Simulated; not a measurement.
**Fe3Si (Fm-3m, No. 225, 4 atoms in the cell; start mp-2199)**

These are r²SCAN+rVV10 (PAW) values and carry that method's errors.

Numerical settings: plane-wave cutoff 500 eV, 12×12×12 k mesh, Fermi–Dirac smearing 0.05 eV, spin-polarised start, scalar-relativistic PAW data made under PBE.

Cell (relaxed at this level):

```xyz
4
Lattice="0.0000 2.8020 2.8020 2.8020 0.0000 2.8020 2.8020 2.8020 0.0000" Properties=species:S:1:pos:R:3 pbc="T T T"
Fe     4.2030     4.2030     4.2030
Fe     1.4010     1.4010     1.4010
Fe     2.8020     2.8020     2.8020
Si     0.0000     0.0000     0.0000
```

```json
{
  "band_gap": "zero (no gap)"
}
```

Note: the magnetic order was assumed, not searched for or taken from measurement; a magnet's gap depends somewhat on the PAW data; the relaxation could not lower the start's symmetry, so the cell can be a saddle point above a distorted one.

Computed values are for the static lattice.

A start named mp-… is a Materials Project structure, which need not be a measured phase.
